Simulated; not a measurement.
The starting structures come from a database of crystals and need not be the phases stable at ambient conditions.

 Where the default PAW files enter, the runs use the earlier of the program's two default sets.

# Evanescent states of Na$_{2}$S (Fm-3m, anti-fluorite, not sure to be the ambient phase, 3 atoms a cell, 22.9 Å³ an atom) along the normal of (111)

Level of theory: r2SCAN (plane waves, PAW).

The gap is the functional's own. No spin-orbit coupling. Mid-gap values are interpolated on the energy grid.

Energies count from the valence-band top; κ is the least over a 12×12 mesh across the current.

```csv
E (eV),κ (1/Å),where
0.07,0.087,Γ
0.23,0.144,Γ
0.38,0.179,Γ
0.53,0.204,Γ
0.68,0.222,Γ
0.82,0.236,Γ
0.97,0.246,Γ
1.12,0.253,Γ
1.27,0.257,Γ
1.43,0.259,Γ
1.57,0.258,Γ
1.73,0.255,Γ
1.88,0.250,Γ
2.02,0.243,Γ
2.17,0.233,Γ
2.33,0.220,Γ
2.48,0.203,Γ
2.62,0.183,Γ
2.77,0.156,Γ
2.92,0.119,Γ
3.08,0.053,Γ
```

**Question.** How thick must the barrier be to attenuate the transmission by 10^8 when the electrodes' Fermi level lies at 1.27 eV, and what attenuation does that film give at 0.97 eV?

**Answer.** d = 8 ln 10 / (2 × 0.257) = 35.8 Å. At 0.97 eV it gives 8 × 0.246/0.257 = 7.7 decades.
